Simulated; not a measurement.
Defect: interstitial As in zinc-blende AlAs, charge state +1. The step: several atoms move together, As the farthest; the atom moves 1.22 Å along (0.03, 0.03, -0.21) of the unit cell; the moving atom starts with neighbours Al at 2.57, 2 Al at 2.61; 2 As at 2.56, As at 2.57 Å and ends with Al at 2.33, 2 Al at 3.00; 2 As at 2.49 Å. DFT values are from the program (plane-wave PAW, 420 eV unless said) in a cell of 64 host sites, spin-restricted, static, with no finite-size correction. The charge state is imposed; whether it is stable for some Fermi level was not computed. Sites that were not tried may lie lower. The start lies 0.32 eV above the end of this step (PBE, one k-point). For the PBE band: the program found a first-order saddle point.

```
Level                                                                    Forward barrier (eV)  Cost of the band or of the saddle's single point
-----------------------------------------------------------------------  --------------------  ------------------------------------------------
PBE, one k-point at (0.250, 0.250, 0.250), band relaxed                                  0.06                           roughly 90 core-minutes
PBE, a 2×2×2 k-point mesh shifted by half a step, same geometries                        0.11                            roughly 5 core-minutes
r2SCAN at 500 eV, one k-point at (0.250, 0.250, 0.250), same geometries                     ?           about 2.6 core-minutes (a rough figure)
```

**Question.** Fill in the missing entries.

**Answer.** 
- r2SCAN at 500 eV, one k-point at (0.250, 0.250, 0.250), same geometries, Forward barrier (eV): 0.00. This is for one k-point and PBE geometries; the denser mesh raises the PBE barrier from 0.06 to 0.11 eV, so it doesn't show that the barrier vanishes under r2SCAN.

The program is a code for electronic structure.
